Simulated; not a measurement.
Ga(P,Sb) alloys, zinc blende start, 16-atom cells

Cells and atoms relaxed. Order is of the mixed sites (0 random, negative unlike neighbours favoured); cells of high symmetry are ordered arrangements. Enthalpies are against end members in the zinc blende type.

Computed with PBE (plane waves to 420 eV, PAW). No spin–orbit coupling; with elements this heavy it can move edges by tenths of an eV.

| site fractions | space group | order in the first shell | volume (Å³/atom) | mixing enthalpy (meV a site of the first mixed sublattice) | PBE gap (eV) |
|---|---|---|---|---|---|
| (1) P 0.625, Sb 0.375 | R3m | -0.07 | 24.15 | ? | 0.00 |
| (2) P 0.750, Sb 0.250 | Amm2 | -0.11 | 23.01 | 133 | 0.09 |
| (3) P 0.875, Sb 0.125 | F-43m | -0.14 | 21.89 | 80 | 0.69 |
| (4) P 0.875, Sb 0.125 | F-43m | -0.14 | 21.89 | 80 | 0.69 |

Problem. Fill in the missing entries.

Solution. 
- (1) P 0.625, Sb 0.375, mixing enthalpy (meV a site of the first mixed sublattice): 161
